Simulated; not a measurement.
Consider this model of liquid or glassy (it is in mid-quench) Ta24O12. The frame is taken from the quench, at a set temperature of 1885 K (mean kinetic temperature of the ramp that ends there 2065 K), run with the CHGNet potential and a short-range wall. O atoms were pushed apart under 1.9 Å during the dynamics, to hinder bonds among them. The volume is set by the preparation, not predicted. It is a model cell: composition and starting density were chosen by hand, and all elements were melted together. Formal charges leave 96 electrons over. Levels lie close to the Fermi energy in this frame, and no moments were tried. The stretch lasted under a few ps.

```xyz
36
Lattice="8.0839 0.0000 0.0000 0.0000 8.0839 0.0000 0.0000 0.0000 8.0839" Properties=species:S:1:pos:R:3 pbc="T T T"
Ta     0.6291     1.4767     5.9160
Ta     5.3357     5.3977     0.0174
Ta     2.3692     1.1094     0.0994
Ta     3.3798     3.4672     7.5266
Ta     7.1654     3.4906     4.1346
Ta     4.8268     7.3292     3.0204
Ta     6.4271     2.9633     6.9381
Ta     4.8137     0.3461     7.5215
Ta     1.0676     7.3657     6.4965
Ta     0.8860     6.8161     3.8956
Ta     2.2066     5.8694     0.2382
Ta     5.5159     1.9523     2.1843
Ta     1.1637     4.2295     5.8855
Ta     0.3212     1.3045     2.7605
Ta     3.2042     1.0898     5.3371
Ta     1.3058     3.8542     3.3936
Ta     0.7665     3.3597     0.4379
Ta     4.0741     4.4141     2.5409
Ta     6.2989     6.0383     5.5059
Ta     7.5336     7.8950     0.4702
Ta     3.7602     6.3576     6.2185
Ta     6.2694     1.0290     4.8716
Ta     4.4849     3.5931     5.0277
Ta     3.1210     1.6712     2.9536
O      6.8863     6.8386     3.8922
O      3.9695     0.5672     1.4454
O      5.1775     3.4924     0.6915
O      7.8272     5.0145     2.7518
O      2.1873     5.5105     3.9262
O      5.6997     6.1743     1.8046
O      6.4580     6.8380     7.4277
O      7.2141     4.6582     6.6602
O      4.4476     5.4898     4.2855
O      0.6831     6.6141     1.5236
O      3.4104     6.3330     1.8137
O      2.8682     7.7743     3.4738
```

These are PBE, scalar-relativistic without spin-orbit coupling (plane waves to 420 eV, PAW) values and carry that method's errors. Sampling: one k-point at (1/4, 1/4, 1/4); Fermi-Dirac width 0.1 eV; no spin polarisation. One k-point is coarse where levels lie close to the Fermi energy, as here: forces can move by some tenths of an eV/Å on a denser mesh.

**Question.** What static pressure (without the ions' kinetic part) does the frame have on this sampling and cutoff?

**Answer.** 15.66 GPa

**Question.** Which atoms bear the largest forces, and how large is the r.m.s. force component?

**Answer.** Ta16 (6.21 eV/Å along [0.59, -0.22, -0.77]), Ta1 (5.46 eV/Å along [-0.21, 0.96, -0.17]), Ta5 (4.69 eV/Å along [-0.93, 0.12, -0.36]), Ta24 (4.62 eV/Å along [-0.69, 0.46, -0.56]), Ta20 (4.59 eV/Å along [0.76, 0.44, 0.47]), Ta11 (4.14 eV/Å along [-0.04, -0.02, 1.00]), Ta21 (4.13 eV/Å along [-0.73, -0.02, -0.68]), Ta9 (3.75 eV/Å along [0.09, -0.99, 0.06]). The r.m.s. component is 1.77 eV/Å.
